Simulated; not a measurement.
## Point defects in MoP

Start from an 8-atom supercell of MoP (space group P-6m2, No. 187; a = 3.2063 Å, c = 3.1738 Å) at its relaxed geometry.

One neutral defect a cell, atoms relaxed at fixed cell.

Level of theory: DFT with PBEsol, PAW potentials and a 420 eV plane-wave cutoff, spin-orbit coupling left out.

| variant | pressure |
|---|---|
| perfect supercell | 0.0 GPa |
| Rh on a P site, symmetric start | 9.9 GPa |
| Mo interstitial (started 1.93 Å from the nearest host atom), symmetric start | 57.0 GPa |
| P on a Mo site (antisite) | … |

### Question
Complete the table.

### Answer

- P on a Mo site (antisite), pressure: 5.2 GPa

The cell is small, so the values are those of an ordered compound at a high defect concentration; dilute-limit values will differ. Defects with a symmetric start kept the site's symmetry and may sit on a saddle; the others started slightly shaken. The final runs are not spin-polarised. An odd electron count without spin: Mo3P5 (the antisite cell).
